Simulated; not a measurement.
Starting structure for NH2 on the (0001) surface of wurtzite GaN (2x2 Ga adatom at T4; a constructed slab, bottom: 3 H on 4 bottom sites), one in a cell of 36 Å², started at the site 'hollow Ga-Ga-Ga'.

Host crystal: wurtzite GaN, with a band gap (PBE, scalar-relativistic without spin-orbit coupling).

```yaml
crystal:
  lattice:
    - [6.43695, 0.00000, 0.00000]
    - [-3.21848, 5.57456, 0.00000]
    - [0.00000, 0.00000, 33.00000]
  atoms:
    - { symbol: N, position: [0.33364, 0.16636, 0.32306] }
    - { symbol: N, position: [0.83272, 0.16636, 0.32304] }
    - { symbol: N, position: [0.33364, 0.66728, 0.32304] }
    - { symbol: N, position: [0.83332, 0.66668, 0.32083] }
    - { symbol: Ga, position: [0.16664, 0.33336, 0.34201] }
    - { symbol: Ga, position: [0.67413, 0.34820, 0.34087] }
    - { symbol: Ga, position: [0.15180, 0.82587, 0.34087] }
    - { symbol: Ga, position: [0.67408, 0.82592, 0.34090] }
    - { symbol: N, position: [0.16667, 0.33333, 0.40089] }
    - { symbol: N, position: [0.66667, 0.33333, 0.40089] }
    - { symbol: N, position: [0.16667, 0.83333, 0.40089] }
    - { symbol: N, position: [0.66667, 0.83333, 0.40089] }
    - { symbol: Ga, position: [0.33333, 0.16667, 0.42048] }
    - { symbol: Ga, position: [0.83333, 0.16667, 0.42048] }
    - { symbol: Ga, position: [0.33333, 0.66667, 0.42048] }
    - { symbol: Ga, position: [0.83333, 0.66667, 0.42048] }
    - { symbol: N, position: [0.33311, 0.16689, 0.48007] }
    - { symbol: N, position: [0.83333, 0.16602, 0.48012] }
    - { symbol: N, position: [0.33398, 0.66667, 0.48012] }
    - { symbol: N, position: [0.83289, 0.66711, 0.48017] }
    - { symbol: Ga, position: [0.16644, 0.33356, 0.49994] }
    - { symbol: Ga, position: [0.66714, 0.33362, 0.49977] }
    - { symbol: Ga, position: [0.16638, 0.83286, 0.49977] }
    - { symbol: Ga, position: [0.66670, 0.83330, 0.50049] }
    - { symbol: N, position: [0.16617, 0.33383, 0.55929] }
    - { symbol: N, position: [0.66762, 0.33374, 0.55919] }
    - { symbol: N, position: [0.16626, 0.83238, 0.55919] }
    - { symbol: N, position: [0.66663, 0.83337, 0.56087] }
    - { symbol: Ga, position: [0.33339, 0.16661, 0.57916] }
    - { symbol: Ga, position: [0.83589, 0.17194, 0.57973] }
    - { symbol: Ga, position: [0.32806, 0.66411, 0.57973] }
    - { symbol: Ga, position: [0.83600, 0.66400, 0.57967] }
    - { symbol: N, position: [0.33337, 0.16663, 0.63645] }
    - { symbol: N, position: [0.83583, 0.17164, 0.64029] }
    - { symbol: N, position: [0.32836, 0.66417, 0.64029] }
    - { symbol: N, position: [0.83588, 0.66412, 0.64025] }
    - { symbol: Ga, position: [0.16931, 0.33069, 0.66341] }
    - { symbol: Ga, position: [0.66143, 0.33071, 0.66340] }
    - { symbol: Ga, position: [0.16929, 0.83857, 0.66340] }
    - { symbol: Ga, position: [0.66671, 0.83329, 0.64961] }
    - { symbol: H, position: [0.33201, 0.16799, 0.29198] }
    - { symbol: H, position: [0.83597, 0.16796, 0.29195] }
    - { symbol: H, position: [0.33204, 0.66403, 0.29195] }
    - { symbol: Ga, position: [0.33334, 0.16666, 0.71460] }
    - { symbol: N, position: [0.00000, 0.50000, 0.68733] }
    - { symbol: H, position: [0.12739, 0.50000, 0.70490] }
    - { symbol: H, position: [0.87262, 0.50000, 0.70490] }
```

These are PBE (plane waves to 420 eV, PAW) values and carry that method's errors.

Set-up: 47 atoms, 13.9 Å thick at the start with caps and adatoms under the adsorbate (thin: gaps and levels are the slab's own); mesh 4x4x1; 0.01 eV smearing; dipole correction on; 23 atoms held, the rest relaxed; no symmetry held; spin-polarised, no spin-orbit, no U, no dispersion correction. Held atoms (counted from 1): 1, 2, 3, 4, 5, 6, 7, 8, 9, 10, 11, 12, 13, 14, 15, 16, 17, 18, 19, 20, 41, 42, 43.

Question: Which atoms move most when this structure relaxes, how far, and what energy is gained?

Answer: the energy falls by 4.69 eV; the adsorbate broke or entered a bond of the host. The run ends with a moment of 0.9 μB a cell, a value that depends on the mesh. At the end it is bonded to 2 Ga. In PBE it is, or lies within 0.03 eV of, the lowest of the starts that converged. Moves over a fifth of the largest (Å, atoms counted from 1):

```csv
atom,Δx,Δy,Δz
N45,0.00,2.12,1.02
H46,-0.01,1.68,0.88
H47,0.01,1.68,0.88
Ga44,0.00,0.56,0.42
```

Path of the relaxation:

| step | E − E_final (eV) |
|---|---|
| 1 | 4.692 |
| 3 | 2.107 |
| 6 | 1.208 |
| 8 | 0.911 |
| 11 | 0.360 |
| 13 | 0.075 |
| 16 | 0.009 |
| 18 | 0.000 |
